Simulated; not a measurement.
Input:

```
CELL_PARAMETERS angstrom
      2.69428     0.00000     0.00000
     -1.34714     2.33331     0.00000
      0.00000     0.00000     4.37602
ATOMIC_POSITIONS crystal
  Be 0.33333 0.66667 0.00016
  Be 0.66667 0.33333 0.50016
  O  0.33333 0.66667 0.37734
  O  0.66667 0.33333 0.87734
```

Space group of this cell: P6_3mc, wurtzite. The cell is taken as given; by r2SCAN its mean pressure is -0.9 GPa.

These are r2SCAN (plane waves, PAW) values and carry that method's errors.

The current runs along the normal of the first two printed vectors; no spin-orbit coupling. Scaled by the factor s: the length along the current (ions clamped). Meshes 18×18×8 and 18×18 across the current in all rows.

```tsv
s	mean pressure (GPa)	slowest mid-gap decay constant κ (1/Å)
0.97	6.5	?
1.00	-0.9	0.487
1.03	-6.9	0.452
```

Problem. Take the slope of the slowest mid-gap decay constant κ against ln s from the two given rows, extrapolate to s = 0.97, and say what the run there gives.

Solution. Slope = (0.452 − 0.487) / ln 1.03 = -1.18 1/Å. The line gives 0.487 + (-1.18) × ln 0.97 = 0.523 1/Å. The run gives 0.527 1/Å, 0.004 1/Å over the line, 11 % of the predicted step.
